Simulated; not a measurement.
Subject: the formation energy of LaBeH8 (Fm-3m) from the elements. Reaction: La (P6₃/mmc) + Be (hcp) + 4 H2 (gas) → LaBeH8 (Fm-3m). The sign is products less reactants. The value is per atom of the solid.

LaBeH8 (Fm-3m), 10 atoms in the cell; this is the structure type known from high pressure, built by hand and here relaxed at zero pressure, where it may not be stable against distortion, k-point mesh 10×10×10 on the run's own vectors.
```
CELL_PARAMETERS angstrom
      0.00000     3.13756     3.13756
      3.13756     0.00000     3.13756
      3.13756     3.13756     0.00000
ATOMIC_POSITIONS crystal
  La 0.00000 0.00000 0.00000
  Be 0.50000 0.50000 0.50000
  H  0.35635 0.35635 0.35635
  H  0.93095 0.35635 0.35635
  H  0.35635 0.35635 0.93095
  H  0.35635 0.93095 0.35635
  H  0.06905 0.64365 0.64365
  H  0.64365 0.64365 0.64365
  H  0.64365 0.64365 0.06905
  H  0.64365 0.06905 0.64365
```

La (P6₃/mmc), 4 atoms in the cell, k-point mesh 18×18×6 on the run's own vectors. Conventional cell: a = b = 3.7694 Å, c = 12.1134 Å, α = β = 90.00°, γ = 120.00°.

Be (hcp, P6₃/mmc), 2 atoms in the cell, k-point mesh 30×30×16 on the run's own vectors. Conventional cell: a = 2.2644 Å, b = 2.2644 Å, c = 3.5629 Å, α = 90.00°, β = 90.00°, γ = 120.00°.

An isolated H2 molecule (singlet) in a box of 11 × 11 × 13 Å.

Plane-wave PAW calculations with the program, its default PAW set, cutoff 420 eV, 500 eV for r2SCAN. The structures are at rest with PBE; other levels are single points on them. Neutral cells; Fermi-Dirac smearing of at most 0.10 eV in the solids, energies taken to zero width. The lattices are those relaxed with PBE, so at other levels the solids can be strained, which adds to the spread. A dispersion term (D3(BJ), or D4 for r2SCAN) was computed beside these levels and is taken off wherever the name lacks it. Static lattices, no vibrational contributions. No structure search was made; lower ones may exist. Spin-orbit coupling is left out.

Levels: PBE, PBE+D3(BJ), LDA, PBEsol, RPBE, r2SCAN.

Is the change downhill or uphill at each level?

uphill: PBE (0.15), PBE+D3(BJ) (0.08), PBEsol (0.03), RPBE (0.27), r2SCAN (0.15); downhill: LDA (-0.10) (values in eV/atom; within 0.02 eV/atom of zero counts as too close to call). The levels shown span 0.37 eV/atom, from LDA (-0.10) to RPBE (0.27). They disagree on the sign.
